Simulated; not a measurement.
Start of a relaxation of fcc Al (1 1 1) on zinc-blende BN (1 1 1) (film strained to the substrate, faces as cut), prepared with a machine-learned potential:

```yaml
crystal:
  lattice:
    - [5.12629, 0.00000, -0.00499]
    - [2.56314, 4.43950, -0.00785]
    - [-0.34351, 0.52633, 24.01194]
  atoms:
    - { symbol: B, position: [0.41333, 0.53899, 0.05071] }
    - { symbol: B, position: [0.90716, 0.53930, 0.04517] }
    - { symbol: B, position: [0.41180, 0.04571, 0.04521] }
    - { symbol: B, position: [0.91952, 0.03405, 0.04501] }
    - { symbol: B, position: [0.09041, 0.19662, 0.13312] }
    - { symbol: B, position: [0.59170, 0.19539, 0.13376] }
    - { symbol: B, position: [0.08948, 0.69630, 0.13391] }
    - { symbol: B, position: [0.59038, 0.69768, 0.13388] }
    - { symbol: B, position: [0.76806, 0.85375, 0.22062] }
    - { symbol: B, position: [0.26780, 0.85397, 0.22026] }
    - { symbol: B, position: [0.76825, 0.35383, 0.22025] }
    - { symbol: B, position: [0.26817, 0.35344, 0.22029] }
    - { symbol: B, position: [0.44569, 0.51119, 0.30722] }
    - { symbol: B, position: [0.94568, 0.51103, 0.30729] }
    - { symbol: B, position: [0.44553, 0.01121, 0.30733] }
    - { symbol: B, position: [0.94569, 0.01125, 0.30727] }
    - { symbol: B, position: [0.12296, 0.16904, 0.39432] }
    - { symbol: B, position: [0.62341, 0.16911, 0.39429] }
    - { symbol: B, position: [0.12325, 0.66888, 0.39413] }
    - { symbol: B, position: [0.62305, 0.66914, 0.39436] }
    - { symbol: B, position: [0.80238, 0.82725, 0.48125] }
    - { symbol: B, position: [0.29907, 0.82709, 0.48132] }
    - { symbol: B, position: [0.80047, 0.32823, 0.48168] }
    - { symbol: B, position: [0.30087, 0.32720, 0.48124] }
    - { symbol: B, position: [0.47984, 0.48396, 0.56884] }
    - { symbol: B, position: [0.98115, 0.48383, 0.56877] }
    - { symbol: B, position: [0.48070, 0.98101, 0.56669] }
    - { symbol: B, position: [0.97508, 0.99314, 0.56983] }
    - { symbol: N, position: [0.08187, 0.69972, 0.06448] }
    - { symbol: N, position: [0.57723, 0.70861, 0.06438] }
    - { symbol: N, position: [0.08174, 0.20453, 0.06397] }
    - { symbol: N, position: [0.58627, 0.20416, 0.06413] }
    - { symbol: N, position: [0.75985, 0.36139, 0.15281] }
    - { symbol: N, position: [0.26005, 0.36029, 0.15285] }
    - { symbol: N, position: [0.75956, 0.86108, 0.15337] }
    - { symbol: N, position: [0.25890, 0.86142, 0.15285] }
    - { symbol: N, position: [0.43710, 0.01822, 0.24085] }
    - { symbol: N, position: [0.93732, 0.01843, 0.24081] }
    - { symbol: N, position: [0.43736, 0.51820, 0.24069] }
    - { symbol: N, position: [0.93748, 0.51796, 0.24082] }
    - { symbol: N, position: [0.11504, 0.67551, 0.32804] }
    - { symbol: N, position: [0.61486, 0.67566, 0.32819] }
    - { symbol: N, position: [0.11483, 0.17566, 0.32821] }
    - { symbol: N, position: [0.61499, 0.17576, 0.32815] }
    - { symbol: N, position: [0.79234, 0.33393, 0.41550] }
    - { symbol: N, position: [0.29264, 0.33338, 0.41525] }
    - { symbol: N, position: [0.79308, 0.83356, 0.41522] }
    - { symbol: N, position: [0.29175, 0.83351, 0.41526] }
    - { symbol: N, position: [0.47112, 0.98935, 0.50128] }
    - { symbol: N, position: [0.96891, 0.99423, 0.50295] }
    - { symbol: N, position: [0.46867, 0.49275, 0.50237] }
    - { symbol: N, position: [0.97107, 0.49296, 0.50235] }
    - { symbol: N, position: [0.14653, 0.65610, 0.59029] }
    - { symbol: N, position: [0.65203, 0.64438, 0.58936] }
    - { symbol: N, position: [0.15473, 0.15055, 0.58919] }
    - { symbol: N, position: [0.64098, 0.15035, 0.58917] }
    - { symbol: Al, position: [0.38188, 0.19704, 0.65763] }
    - { symbol: Al, position: [0.68639, 0.60759, 0.67426] }
    - { symbol: Al, position: [0.10321, 0.77423, 0.67323] }
    - { symbol: Al, position: [0.05210, 0.54001, 0.76618] }
    - { symbol: Al, position: [0.36103, 0.90942, 0.76266] }
    - { symbol: Al, position: [0.70335, 0.21968, 0.75402] }
    - { symbol: Al, position: [0.71739, 0.90219, 0.85237] }
    - { symbol: Al, position: [0.03676, 0.22214, 0.85490] }
    - { symbol: Al, position: [0.39363, 0.55958, 0.85538] }
    - { symbol: Al, position: [0.39555, 0.19831, 0.94506] }
    - { symbol: Al, position: [0.75529, 0.55985, 0.94633] }
    - { symbol: Al, position: [0.04706, 0.90347, 0.94694] }
```

The numbers are results of PBE (plane waves to 420 eV, PAW), not measurements. No spin–orbit coupling; the runs are not spin-polarised. Its k-point mesh 6×6×1, Fermi–Dirac width 0.05 eV.

Held fixed: cell quantities a, b, gamma; free forces relaxed under 0.04 eV/Å.

Q: What does it relax into, and how much energy is released?

A: The energy falls by 1.084 eV, and the end has space group P1.

```yaml
crystal:
  lattice:
    - [5.12613, 0.00057, 0.04108]
    - [2.56341, 4.43857, -0.08357]
    - [-0.12784, -0.00819, 23.83799]
  atoms:
    - { symbol: B, position: [0.47785, 0.46427, 0.04241] }
    - { symbol: B, position: [0.98301, 0.46590, 0.04238] }
    - { symbol: B, position: [0.47628, 0.97121, 0.04236] }
    - { symbol: B, position: [0.97931, 0.96659, 0.04191] }
    - { symbol: B, position: [0.13893, 0.14530, 0.13000] }
    - { symbol: B, position: [0.63895, 0.14500, 0.13000] }
    - { symbol: B, position: [0.13934, 0.64483, 0.13001] }
    - { symbol: B, position: [0.63900, 0.64524, 0.13025] }
    - { symbol: B, position: [0.79887, 0.82314, 0.21791] }
    - { symbol: B, position: [0.29899, 0.82321, 0.21791] }
    - { symbol: B, position: [0.79880, 0.32332, 0.21790] }
    - { symbol: B, position: [0.29889, 0.32319, 0.21791] }
    - { symbol: B, position: [0.45873, 0.50136, 0.30582] }
    - { symbol: B, position: [0.95863, 0.50135, 0.30581] }
    - { symbol: B, position: [0.45870, 0.00136, 0.30584] }
    - { symbol: B, position: [0.95869, 0.00133, 0.30579] }
    - { symbol: B, position: [0.11824, 0.17953, 0.39372] }
    - { symbol: B, position: [0.61864, 0.17951, 0.39375] }
    - { symbol: B, position: [0.11851, 0.67931, 0.39365] }
    - { symbol: B, position: [0.61839, 0.67962, 0.39379] }
    - { symbol: B, position: [0.77933, 0.85736, 0.48171] }
    - { symbol: B, position: [0.27720, 0.85745, 0.48157] }
    - { symbol: B, position: [0.77781, 0.35862, 0.48184] }
    - { symbol: B, position: [0.27837, 0.35721, 0.48157] }
    - { symbol: B, position: [0.43567, 0.53598, 0.56999] }
    - { symbol: B, position: [0.94051, 0.53562, 0.57035] }
    - { symbol: B, position: [0.44092, 0.02902, 0.56850] }
    - { symbol: B, position: [0.93526, 0.04128, 0.57095] }
    - { symbol: N, position: [0.14460, 0.63642, 0.06350] }
    - { symbol: N, position: [0.64412, 0.63668, 0.06278] }
    - { symbol: N, position: [0.14342, 0.13666, 0.06344] }
    - { symbol: N, position: [0.64462, 0.13590, 0.06346] }
    - { symbol: N, position: [0.80383, 0.31484, 0.15157] }
    - { symbol: N, position: [0.30406, 0.31452, 0.15172] }
    - { symbol: N, position: [0.80404, 0.81441, 0.15160] }
    - { symbol: N, position: [0.30422, 0.81457, 0.15159] }
    - { symbol: N, position: [0.46389, 0.99269, 0.23960] }
    - { symbol: N, position: [0.96385, 0.99272, 0.23952] }
    - { symbol: N, position: [0.46388, 0.49275, 0.23958] }
    - { symbol: N, position: [0.96379, 0.49272, 0.23958] }
    - { symbol: N, position: [0.12365, 0.67077, 0.32744] }
    - { symbol: N, position: [0.62361, 0.67094, 0.32752] }
    - { symbol: N, position: [0.12354, 0.17087, 0.32748] }
    - { symbol: N, position: [0.62374, 0.17085, 0.32749] }
    - { symbol: N, position: [0.78327, 0.34937, 0.41547] }
    - { symbol: N, position: [0.28354, 0.34867, 0.41534] }
    - { symbol: N, position: [0.78394, 0.84896, 0.41542] }
    - { symbol: N, position: [0.28283, 0.84901, 0.41534] }
    - { symbol: N, position: [0.44410, 0.02450, 0.50279] }
    - { symbol: N, position: [0.94208, 0.02964, 0.50370] }
    - { symbol: N, position: [0.44184, 0.52746, 0.50325] }
    - { symbol: N, position: [0.94450, 0.52706, 0.50341] }
    - { symbol: N, position: [0.09961, 0.71247, 0.59153] }
    - { symbol: N, position: [0.60728, 0.69693, 0.59097] }
    - { symbol: N, position: [0.10964, 0.20571, 0.59189] }
    - { symbol: N, position: [0.59569, 0.20556, 0.59100] }
    - { symbol: Al, position: [0.35751, 0.23001, 0.66181] }
    - { symbol: Al, position: [0.65662, 0.60259, 0.67227] }
    - { symbol: Al, position: [0.03144, 0.85485, 0.67184] }
    - { symbol: Al, position: [0.01186, 0.56738, 0.76464] }
    - { symbol: Al, position: [0.33185, 0.92276, 0.76457] }
    - { symbol: Al, position: [0.67484, 0.24289, 0.76105] }
    - { symbol: Al, position: [0.66368, 0.92930, 0.85837] }
    - { symbol: Al, position: [0.99822, 0.26409, 0.85895] }
    - { symbol: Al, position: [0.33516, 0.59096, 0.85865] }
    - { symbol: Al, position: [0.32412, 0.28110, 0.95675] }
    - { symbol: Al, position: [0.65370, 0.61637, 0.95929] }
    - { symbol: Al, position: [0.99080, 0.94369, 0.94803] }
```
